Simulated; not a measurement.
Base system: ZnSiP2 in the chalcopyrite structure (space group I-42d, No. 122; a = 5.4185 Å, c = 10.5397 Å). Axes: x, y, z lie along a, b, c of the conventional cell.

Calculations: unnamed code, PBE, PAW, cutoff 420 eV, no spin-orbit coupling.

The change: every lattice vector is shortened by 3.00 %; the atoms relax in the strained cell.

Question: Predict the stress tensor and what it implies for the stiffness.

Answer: Stress of the strained cell less that of the base (GPa, compression positive):
```
   9.42    0.00    0.00
   0.00    9.42    0.00
   0.00    0.00    9.48
```

Then B = −ΔP/(ΔV/V₀) with ΔV/V₀ = -0.0873 gives secant stiffness values (nonlinear terms included at this strain): B (at held cell shape, above the free-shape value) ≈ 108 GPa.

As a check, the harmonic strain energy −½ V₀ Δσ:ε is 51 meV/atom; the computed energy rise is 46 meV/atom.

No phonon test of stability was made.
